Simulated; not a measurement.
Results of PBEsol (PAW) for antifluorite Na₂O.

Run with plane-wave cutoff 520 eV, 10×10×10 k mesh, Fermi–Dirac smearing 0.01 eV, scalar-relativistic PAW data made under PBE.

The direct gap at Γ against volume; x = 100 ln(V/14.034 Å³). One gap is withheld.

```tsv
V (Å³/atom)	x	gap (eV)
13.192	-6.19	2.224
13.473	-4.08	2.139
13.754	-2.02	2.057
14.034	0.00	1.979
14.315	1.98	1.904
14.596	3.93	1.833
14.876	5.83	?
```

**Question.** Fit a straight line to the rows shown, give the volume deformation potential and predict the withheld gap.

**Answer.** Means of the 6 rows: x̄ = -1.063, ȳ = 2.0227 eV. Σ(x − x̄)(y − ȳ) = -2.7706 and Σ(x − x̄)² = 71.624, so the slope is -0.0387 eV per unit of x, and dE_g/d ln V = -3.9 eV. At x = 5.83: 2.0227 + (-0.0387) × (5.83 − (-1.063)) = 1.756 eV. The run gives 1.764 eV, 0.008 eV above the line, as the curve bends the same way over all rows.
